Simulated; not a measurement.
The parent structure is AlAs in the zinc blende structure (space group F-43m, No. 216; a = 5.6780 Å).

Perturbation: Sb takes the place of As on all its sites, then cell and atoms are relaxed.

Calculations: r2SCAN (plane waves to 500 eV, PAW, no spin-orbit coupling).

Base, band edges from the VBM (valence, conduction): X -2.22, 1.82; W -2.85, 4.72; L -0.84, 2.62; Γ 0.00, 2.63; K -1.84, 2.64; U -1.84, 2.64 eV.

Give the band edges at the high-symmetry points of the new zone, measured from its valence-band maximum.


| point | valence edge (eV) | conduction edge (eV) |
|---|---|---|
| Γ | 0.00 | 2.03 |
| X | -2.25 | 1.53 |
| U | -1.89 | 2.00 |
| K | -1.89 | 2.00 |
| L | -0.93 | 1.69 |
| W | -2.77 | 4.28 |

The gap is 1.51 eV, indirect, Γ → Γ–X (85 % along).

With Sb present, leaving out spin-orbit coupling can change the band edges. Gaps are read on the SCF mesh and a high-symmetry path. Whether these cells are dynamically stable was not tested.

The program is a quantum-chemistry and plane-wave code.
